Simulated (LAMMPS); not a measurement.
Simulation of a melt made from SiC (zinc blende), 1000 atoms, at 1600 K and 0 GPa, brought to that temperature within a few picoseconds.

Computed with classical MD, pair style gw, file SiC.gw (LAMMPS).

```json
{
 "state_found": "slow or partial motion within 60 ps, no clear phase",
 "density": "2.89 ± 0.01 g/cm³",
 "volume_per_atom": "11.54 ± 0.05 Å³",
 "enthalpy_per_atom": "-5.635 ± 0.007 eV",
 "first peak of g(r), C-Si": "1.91 Å, height 7.4",
 "coordination number of C by Si": "3.76 (counted to 2.38 Å)",
 "coordination number of Si by C": "3.76 (counted to 2.38 Å)",
 "most common C-Si-C angle": "in the 3° bin centred on 112.5° (mean of all 110°)",
 "mean_frequency_of_the_velocity_spectrum": "17.0 THz",
 "cost": "roughly 11 core-minutes"
}
```

Potential: file SiC.gw of the LAMMPS distribution.

Caution: enthalpy drifts during the constant-pressure average: a transition or slow ageing; fluctuation values are void. Caution: at ambient pressure real SiC sublimes or decomposes before or as it melts, so the melt it started from is the model's. At 1600 K the sample is a quenched, disordered network that still ages, not an equilibrium liquid.

States go by the mean squared displacement: a species diffuses where it passes 1.5 Å², still rises and gives D over 1e-6 cm²/s; a crystal has left its structure where atoms lie 0.35 Å off their sites on average or a cubic box changes its shape by 3 %.

The ± values are statistical; the model's systematic error is not in them.

The displacements below are from the run at constant volume, where the mean pressure was -1.9 GPa rather than 0.

| t (ps) | MSD (Å²), C | MSD (Å²), Si |
|---|---|---|
| 0.1000 | 0.186 | 0.203 |
| 0.2000 | 0.175 | 0.180 |
| 0.3000 | 0.174 | 0.180 |
| 0.4000 | 0.176 | 0.182 |
| 0.5000 | 0.176 | 0.181 |
| 0.6000 | 0.186 | 0.191 |
| 0.7000 | 0.194 | 0.199 |
| 0.8000 | 0.198 | 0.202 |
| 0.9000 | 0.208 | 0.212 |
| 1.100 | 0.203 | 0.207 |
| 1.300 | 0.219 | 0.225 |
| 1.500 | 0.224 | 0.228 |
| 1.700 | 0.224 | 0.226 |
| 2.000 | 0.241 | 0.242 |
| 2.300 | 0.243 | 0.245 |
| 2.700 | 0.254 | 0.255 |
| 3.200 | 0.272 | 0.273 |
| 3.700 | 0.283 | 0.282 |
| 4.300 | 0.299 | 0.297 |
| 5.000 | 0.311 | 0.311 |
| 5.800 | 0.328 | 0.324 |
| 6.800 | 0.347 | 0.343 |
| 7.900 | 0.365 | 0.359 |
| 9.200 | 0.391 | 0.379 |
| 10.70 | 0.420 | 0.407 |
| 12.50 | 0.450 | 0.434 |
| 14.50 | 0.480 | 0.464 |
| 16.90 | 0.517 | 0.499 |
| 19.60 | 0.550 | 0.534 |
| 22.80 | 0.587 | 0.574 |
| 26.60 | 0.639 | 0.622 |
| 30.90 | 0.697 | 0.672 |
| 36.00 | 0.760 | 0.733 |
